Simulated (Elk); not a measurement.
## Converging the basis cutoff: Gd (P-3m1, 2 atoms in the cell)

```xyz
2
Lattice="1.8204 -3.1531 0.0000 1.8204 3.1531 0.0000 0.0000 0.0000 5.7973" Properties=species:S:1:pos:R:3 pbc="T T T"
Gd     1.8204     1.0510     1.4993
Gd     1.8204    -1.0510     4.3480
```
Moments meant for the start (each program seeds them in its own way; μB, in the order of the atoms Gd Gd): 7.0 7.0.

Method of the run: PBE, all-electron FP-LAPW, Elk's shipped species files, APW+lo basis with extra local orbitals run with Elk.

Base settings: xctype = 20; spinpol = true; rgkmax = 7.5; swidth = 0.00367493 Ha; ngridk = 4 4 2; reducebf = 0.7; gmaxvr = 16 1/bohr; nxlo = 2; lorbcnd = true; lmaxi = 2.

The second cell is the first with its lattice scaled by 0.98.

The mesh stays at the base's, so the ladder's end is converged at best in this setting alone.

Only quantities that move along the ladder and can be compared are tabulated.

The starting cell has typed, rounded lattice constants, without a prior relaxation at this level. Its lattice was rescaled by up to half a per cent. One atom was moved a little off its site on purpose. The magnetic order is the one reached from the typed start; others were not searched systematically. With U or open f shells several self-consistent states can exist. The f electrons are in the valence without U or exact exchange, which can misplace them near the Fermi level. Spin-orbit terms, which matter for f shells, are left out. Values depend on the basis (sphere radii, cutoffs, local orbitals), which need not be converged. Without a gap this mesh is coarse (it stands for a supercell whose shortest vector is 12 Å).

Steps (rgkmax): 4.44; 4.74; 5.3; 5.56; 5.81; 6.27; 6.71; 7.12; 7.5; 7.87; 8.22; 8.71; 9.19; 9.92.

**Question.** What is the coarsest rgkmax that holds the energy of the compressed cell less the first within 2 meV/atom?

**Answer.** Not settled: the last two steps still differ by 1.3 meV/atom, over half the tolerance, so the ladder does not show it.

**Question.** What is the coarsest rgkmax that holds the free energy within 5 meV/atom?

**Answer.** Not settled: the last two steps still differ by 10 meV/atom, over half the tolerance, so the ladder does not show it.

**Question.** What is the coarsest rgkmax that holds the net moment within 0.01 μB/atom?

**Answer.** Not settled: the last two steps still differ by about half the tolerance, and the moment is still falling, so the ladder does not show it.

| rgkmax | free energy less the last step's (meV/atom) | energy of the compressed cell less the first (meV/atom) | net moment (μB/atom) |
|---|---|---|---|
| 4.44 | 4481.29 | -39.09 | 7.721 |
| 4.74 | 3482.03 | -81.08 | 7.707 |
| 5.3 | 2004.30 | 96.32 | 7.657 |
| 5.56 | 1541.06 | 32.63 | 7.680 |
| 5.81 | 1154.88 | 67.94 | 7.674 |
| 6.27 | 681.20 | 10.65 | 7.646 |
| 6.71 | 406.06 | 23.18 | 7.622 |
| 7.12 | 246.66 | 23.92 | 7.605 |
| 7.5 | 152.29 | 24.08 | 7.593 |
| 7.87 | 91.29 | 23.18 | 7.583 |
| 8.22 | 55.20 | 24.67 | 7.573 |
| 8.71 | 25.58 | 23.87 | 7.565 |
| 9.19 | 10.37 | 25.97 | 7.558 |
| 9.92 | 0.00 | 24.63 | 7.553 |

Left out of this page: 1 run of the series failed or unconverged.
